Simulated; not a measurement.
BN: response to strain

Start from BN in the zinc blende structure (space group F-43m, No. 216; a = 3.625 Å). Axes: x, y, z lie along the cube axes.

Strains are applied to the cell and any free atomic positions relax.

Computed with PBE/PAW, spin-orbit coupling left out.

Candidates:
(a) uniaxial strain ε_zz = −3.00 %
(b) uniaxial strain ε_zz = −0.50 %
(c) uniaxial strain ε_zz = +3.00 %
(d) uniaxial strain ε_zz = +2.00 %
(e) uniaxial strain ε_zz = +2.50 %

For the base:

The band gap comes out as 4.46 eV.

Problem. Order them by band gap, highest first.

Solution. (b) uniaxial strain ε_zz = −0.50 % (4.38 eV), (d) uniaxial strain ε_zz = +2.00 % (4.27 eV), (e) uniaxial strain ε_zz = +2.50 % (4.22 eV), (c) uniaxial strain ε_zz = +3.00 % (4.17 eV), (a) uniaxial strain ε_zz = −3.00 % (3.95 eV)

Whether these cells are dynamically stable was not tested.
